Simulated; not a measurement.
**YN: energy against volume**

YN (rock salt, Fm-3m, 14.315 Å³/atom and stress up to 0.01 GPa in the relaxed cell, cube axes along x, y and z) under an equal strain ε along all three axes. PBEsol in a plane-wave DFT program (PAW, default set), 420 eV, 12×12×12 Γ-centred mesh, Fermi-Dirac smearing 0.05 eV; ions are relaxed, or left where forces stay under 0.02 eV/Å, within the symmetry of each cell.

Here V stands for volume and E for E less E0.

| volume (Å³/atom) | E less E0 (meV/atom) | pressure (GPa) |
|---|---|---|
| 13.4731 | 29.41 | 11.78 |
| 13.6804 | 16.28 | 8.54 |
| 13.8898 | 7.13 | 5.50 |
| 14.1013 | 1.74 | 2.66 |
| 14.3150 | 0.00 | 0.00 |
| 14.5308 | 1.68 | -2.48 |
| 14.7487 | 6.64 | -4.80 |
| 14.9689 | 14.75 | -6.96 |
| 15.1912 | 25.80 | -8.98 |
| 15.6424 | ? | ? |

Taking the third-order Birch-Murnaghan form, a cubic in V^(-2/3) for E over the 9 complete rows: With u = V^(-2/3) - 0.170, the rows have u = 0.006613, 0.004824, 0.003062, 0.001328, -0.000382, -0.002065, -0.003724, -0.005358, -0.006968. Least squares gives E = 0.085 + 461.63·u + 598474·u² + 355355·u³. Residuals (row less fit): -0.003, 0.001, 0.010, -0.014, 0.004, -0.001, -0.007, 0.012, -0.006; standard error 0.011 (degrees of freedom: 5). Its minimum lies at u = -0.000386, so V0 = (0.169614)^(-3/2) = 14.32. There d²E/du² = 1196000 and d³E/du³ = 2132000, so B0 = (4/9) × 14.32^(-7/3) × 1196000 × 0.160218 = 171 GPa (the last factor turns the table's units into GPa), and B0' = 4 + (2/3) × 0.169614 × (2132000)/1196000 = 4.2. B0' rests on the cubic coefficient alone and has a standard error below 0.1 from these residuals.

Task: What does the fit predict for E at V = 15.6424, and how far is the calculated value from it?

Result: u = -0.010119, so E = 0.085 + 461.63 × (-0.010119) + 598474 × (-0.010119)² + 355355 × (-0.010119)³ = 56.326 meV/atom. The calculation gives 56.29 meV/atom, 0.036 meV/atom below the prediction (0.1 % of the range of E in the table). The row lies outside the fitted rows, so this is an extrapolation. From the scatter of the fitted rows alone, a prediction at this place has a standard error of 0.043 meV/atom, so the miss is 0.8 times that.

This level leaves no gap over 0.05 eV at strain -2.00, -1.50, -1.00, -0.50 %. Other structures, which can take over under pressure, weren't tried. The same form fitted to the pressure column gives B0' = 4.2; series where the two differ by over 0.4 aren't shown. Rows are the converged runs of the series near zero and its far end, less any whose ions stayed unrelaxed beside relaxed ones; series whose fitted rows scatter by over a few per cent of the range, as at a crossing or softening among them, aren't shown in this form.
